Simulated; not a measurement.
Starting structure for a constructed model of the (110) surface of bcc Mo, a cell of two sites (a+b, b-a) layer of Li, one a cell, on the site that continues the host's stacking (bottom of the slab: a bare face, its two planes held).

```
CELL_PARAMETERS angstrom
      1.82490     2.58080     0.00000
     -3.64980     2.58080     0.00000
      0.00000     0.00000    30.00000
ATOMIC_POSITIONS crystal
  Mo 0.50000 0.00000 0.27243
  Mo 0.00000 0.50000 0.27243
  Mo 0.00000 0.00000 0.34693
  Mo 0.50000 0.50000 0.34693
  Mo 0.50000 0.00000 0.42143
  Mo 0.00000 0.50000 0.42143
  Mo 0.00000 0.00000 0.49593
  Mo 0.50000 0.50000 0.49593
  Mo 0.50000 0.00000 0.57043
  Mo 0.00000 0.50000 0.57043
  Mo 0.00000 0.00000 0.64493
  Mo 0.50000 0.50000 0.64493
  Li 0.50000 0.00000 0.72757
```

All values below come from PBE (plane waves to 420 eV, PAW).

Model: 13-atom slab, 13.7 Å thick at the start with caps and adatoms (thin: gaps and levels are the slab's own), 12x9x1 mesh, Fermi-Dirac 0.1 eV, dipole correction, 4 atoms held, the rest relaxed; start symmetry kept, larger cells not searched; no spin, no spin-orbit, no U. Held atoms (counted from 1): 1, 2, 3, 4.

Q: Which atoms move most when this structure relaxes, how far, and what energy is gained?

A: the energy falls by 0.092 eV. It is one candidate, not shown to be the stable structure of the face. Moves over a fifth of the largest (Å, atoms counted from 1):

| atom | Δx | Δy | Δz |
|---|---|---|---|
| Li13 | 0.00 | 0.00 | -0.29 |
| Mo11 | 0.00 | 0.00 | -0.10 |

Path of the relaxation:

```csv
step,E − E_final (eV),largest force component (eV/Å)
1,0.092,0.449
2,0.024,0.513
3,0.002,0.099
4,0.000,0.023
5,0.000,0.011
```
